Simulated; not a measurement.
We consider antifluorite Na2O, described by r²SCAN-D4 (PAW).

Settings: plane-wave cutoff 560 eV, 10×10×10 k mesh, Fermi–Dirac smearing 0.01 eV, scalar-relativistic PAW data made under PBE.

Computed at the level's own relaxed cell.

```
Na2O
1.0
    0.00000     2.74371     2.74371
    2.74371     0.00000     2.74371
    2.74371     2.74371     0.00000
Na O
2 1
Cartesian
  1.37185   1.37185   1.37185
  4.11556   4.11556   4.11556
  0.00000   0.00000   0.00000
```

Task: List the 11 lowest band energies at Γ above −25 eV (eV, relative to the valence band maximum), grouping those that round alike.

Result: At Γ: -22.60 (×3), -22.39 (×3), -15.62, -0.01 (×3), 2.64.
